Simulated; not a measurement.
A periodic model of amorphous Hf$_{18}$O$_{36}$Cu$_{2}$:

```yaml
crystal:
  lattice:
    - [8.92153, 0.00000, 0.00000]
    - [0.00000, 8.92153, 0.00000]
    - [0.00000, 0.00000, 8.92153]
  atoms:
    - { symbol: Hf, position: [0.04314, 0.63636, 0.58994] }
    - { symbol: Hf, position: [0.86130, 0.01582, 0.28591] }
    - { symbol: Hf, position: [0.46337, 0.44684, 0.08966] }
    - { symbol: Hf, position: [0.37497, 0.18257, 0.81214] }
    - { symbol: Hf, position: [0.02074, 0.04714, 0.66095] }
    - { symbol: Hf, position: [0.36783, 0.78923, 0.84671] }
    - { symbol: Hf, position: [0.18758, 0.28033, 0.34284] }
    - { symbol: Hf, position: [0.71640, 0.70669, 0.45606] }
    - { symbol: Hf, position: [0.08470, 0.40249, 0.91995] }
    - { symbol: Hf, position: [0.19717, 0.71071, 0.23000] }
    - { symbol: Hf, position: [0.39014, 0.53863, 0.52334] }
    - { symbol: Hf, position: [0.73009, 0.57688, 0.86297] }
    - { symbol: Hf, position: [0.36231, 0.93753, 0.47791] }
    - { symbol: Hf, position: [0.87041, 0.40731, 0.22499] }
    - { symbol: Hf, position: [0.74456, 0.18501, 0.88990] }
    - { symbol: Hf, position: [0.64611, 0.25989, 0.55179] }
    - { symbol: Hf, position: [0.98599, 0.82393, 0.95549] }
    - { symbol: Hf, position: [0.49063, 0.06706, 0.16424] }
    - { symbol: O, position: [0.14030, 0.19522, 0.80189] }
    - { symbol: O, position: [0.76561, 0.25125, 0.35539] }
    - { symbol: O, position: [0.68078, 0.38062, 0.77090] }
    - { symbol: O, position: [0.38687, 0.99727, 0.97071] }
    - { symbol: O, position: [0.90413, 0.58206, 0.38976] }
    - { symbol: O, position: [0.61443, 0.49095, 0.47602] }
    - { symbol: O, position: [0.34633, 0.89655, 0.24652] }
    - { symbol: O, position: [0.17561, 0.09841, 0.47974] }
    - { symbol: O, position: [0.41785, 0.31891, 0.61348] }
    - { symbol: O, position: [0.31801, 0.96644, 0.70003] }
    - { symbol: O, position: [0.69662, 0.83269, 0.26808] }
    - { symbol: O, position: [0.87940, 0.91785, 0.48835] }
    - { symbol: O, position: [0.38002, 0.57148, 0.26714] }
    - { symbol: O, position: [0.10091, 0.47037, 0.17263] }
    - { symbol: O, position: [0.37432, 0.25990, 0.22237] }
    - { symbol: O, position: [0.01340, 0.87253, 0.17984] }
    - { symbol: O, position: [0.58981, 0.09387, 0.73178] }
    - { symbol: O, position: [0.52460, 0.08139, 0.41325] }
    - { symbol: O, position: [0.92653, 0.60919, 0.97274] }
    - { symbol: O, position: [0.30780, 0.38285, 0.93299] }
    - { symbol: O, position: [0.50029, 0.75746, 0.52990] }
    - { symbol: O, position: [0.17602, 0.45897, 0.47396] }
    - { symbol: O, position: [0.79716, 0.67965, 0.66886] }
    - { symbol: O, position: [0.05602, 0.82304, 0.73359] }
    - { symbol: O, position: [0.90413, 0.01735, 0.87198] }
    - { symbol: O, position: [0.71622, 0.07168, 0.11071] }
    - { symbol: O, position: [0.85080, 0.18966, 0.64542] }
    - { symbol: O, position: [0.89497, 0.31362, 0.00226] }
    - { symbol: O, position: [0.00921, 0.47477, 0.73055] }
    - { symbol: O, position: [0.53539, 0.23906, 0.99029] }
    - { symbol: O, position: [0.00897, 0.19857, 0.24476] }
    - { symbol: O, position: [0.28348, 0.63119, 0.70044] }
    - { symbol: O, position: [0.20653, 0.73897, 0.99706] }
    - { symbol: O, position: [0.50204, 0.61469, 0.92661] }
    - { symbol: O, position: [0.68525, 0.48439, 0.11699] }
    - { symbol: O, position: [0.19286, 0.75979, 0.44950] }
    - { symbol: Cu, position: [0.68403, 0.81330, 0.05411] }
    - { symbol: Cu, position: [0.67487, 0.88993, 0.80107] }
```

Methods: PBE, scalar-relativistic without spin-orbit coupling; r2SCAN, scalar-relativistic without spin-orbit coupling; HSE06, scalar-relativistic without spin-orbit coupling. Neutral PBE cell, which sets geometry, pressure and energy: sampling: a 2×2×2 Γ-centred mesh; Fermi-Dirac width 0.02 eV; no spin polarisation. Exact exchange is cut at the faces of this 9 Å cell, which leaves hybrid gaps a finite-size error.

The cell was made by melting and quenching with the CHGNet potential and then relaxed with DFT. O atoms were pushed apart during the dynamics, to hinder bonds among them. The hot cell started wider than the set density and was brought back towards it in steps. It is the lowest in DFT energy of 2 quenches. It is a model cell: composition and starting density were chosen by hand, and all elements were melted together. No dispersion term was used. Cooling ran many orders faster than in experiment, which tends to leave more defects and strain. One small periodic cell is one sample of the glass; other quenches scatter about these values. The volume was free in the relaxation, at fixed shape.

Give the pressure, the energy against reference phases and the spacing of the highest filled and lowest empty levels.


```yaml
Pressure on a 2×2×2 Γ-centred mesh: -0.03 GPa
Largest force and stress component on that mesh (the relaxation ran on the zone centre alone): 0.15 eV/Å and 3.1 GPa
Energy relative to HfO2 (P2_1/c) + fcc Cu (lowest mix at this level among the phases computed, not always the ambient ones): 249 meV/atom
Gap on a 2×2×2 Γ-centred mesh (PBE): 1.88 eV
Gap at the zone centre (PBE): 2.17 eV
Gap at the zone centre (r2SCAN): 2.39 eV
Gap at the zone centre (HSE06): 3.08 eV
Distance between the nearest levels spread over more than a fifth of the atoms or a third of the atoms of their main element (six at least) (PBE, zone centre): 2.17 eV
```

At PBE and the zone centre, how localised are the states just below and above the Fermi level (participation number: the atoms over which a state spreads)?

The highest filled state is spread over 7.5 atoms' worth, largest on Cu55, with weights by element (charge in smoothed Voronoi cells) Cu 0.47, O 0.40, Hf 0.13. The lowest empty state is spread over 11.4 atoms' worth, largest on Cu56, with weights by element (charge in smoothed Voronoi cells) Hf 0.39, O 0.31, Cu 0.29.

Neighbours within Hf-Hf 3.34 Å, Hf-O 2.56 Å, Hf-Cu 3.12 Å, O-O 1.58 Å, O-Cu 2.38 Å, Cu-Cu 2.90 Å count as bonded. Two cations that share two anions don't count as bonded, nor two that share one unless they lie closer than Hf-Hf 3.25 Å, Hf-Cu 3.04 Å, Cu-Cu 2.82 Å.

Added carriers, by the program with PBE, scalar-relativistic without spin-orbit coupling on the zone centre alone. Charged cells keep the cell fixed and stand in a uniform background, with no image correction, at a width of 0.01 eV; where the count is odd the moment is locked at 1 μB, unless the neutral cell bore moments. Each starts from the undistorted neutral geometry alone. PBE's self-interaction favours spread-out carriers, so it can miss traps that a hybrid finds.

What happens at PBE when the cell takes an extra electron and the atoms relax?

Relaxation lowers the charged cell by 0.44 eV. The largest moves are Cu56 0.20 Å, O47 0.19 Å, O52 0.19 Å, Hf12 0.17 Å. The level that holds the added charge spreads over 10.0 atoms' worth, most on Cu56 (weight 0.19): a partly localised carrier. No bond crosses its cut-off with a change of over 0.15 Å (metal-metal contacts aside). Made neutral again at that geometry, the cell lies +0.45 eV from the neutral start.

What happens at PBE when the cell takes a hole and the atoms relax?

Relaxation lowers the charged cell by 0.74 eV. The largest moves are Cu56 0.36 Å, O41 0.32 Å, O47 0.29 Å, O52 0.26 Å. The level that was emptied spreads over 8.7 atoms' worth, most on Cu55 (weight 0.24): a partly localised carrier. Bonds broken: Hf1-O41. Bonds formed: Hf12-O47, O41-Cu56, O52-Cu55. Made neutral again at that geometry, the cell lies +0.70 eV from the neutral start.
